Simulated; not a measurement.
System: SiO₂ (C2/c, No. 15). Method: r²SCAN-D4 (plane waves, PAW).

Settings: plane-wave cutoff 500 eV, 8×8×6 k mesh (along the axes of the cell as run), gaussian smearing 0.02 eV, scalar-relativistic PAW data made under PBE.

Computed at the level's own relaxed cell.

### Question
Give the computed volume per atom and band gap.

### Answer

- volume per atom: 11.36 Å³/atom
- band gap: 6.57 eV (on the SCF k mesh)

Note: the relaxation could not lower the start's symmetry, so the cell can be a saddle point above a distorted one.

Computed values are for the static lattice.
